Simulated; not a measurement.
Structures of equal composition on the (111)B surface of zinc-blende GaSb (Sb plane on top): 2x2 Si adatom at H3; 2x2 Si adatom at T4. The slabs share one bottom face, and each structure is named by its start. These are constructed structures in small cells; real faces may alloy, dewet or reconstruct in larger ones, and not all known structures of the face are among them. Slabs of about 15 Å with all that they carry, Fermi-Dirac smearing of 0.025 eV. Bottom of the slabs: H caps. Relaxed from the named starts with such symmetry as they have, on meshes of like density; energies extrapolated to zero smearing; no spin-orbit coupling, no U. Spin-polarised runs, if any, are marked in brackets, and their order is one that fits the cell; the others ran without spin. Where a second, spin-polarised start was run, the lower counts.

Host crystal: zinc-blende GaSb, a metal or without a clear band gap (PBE, scalar-relativistic without spin-orbit coupling).

Computed with PBE (plane waves to 420 eV, PAW).

**Question.** Put the candidates in order of energy per 1x1 cell, lowest first, for PBE.

**Answer.** 2x2 Si adatom at T4 (0.000 eV [spin, 0.8 μB a cell], no gap over 0.04 eV on the mesh), 2x2 Si adatom at H3 (0.038 eV [spin start, no net moment], no gap over 0.04 eV on the mesh)
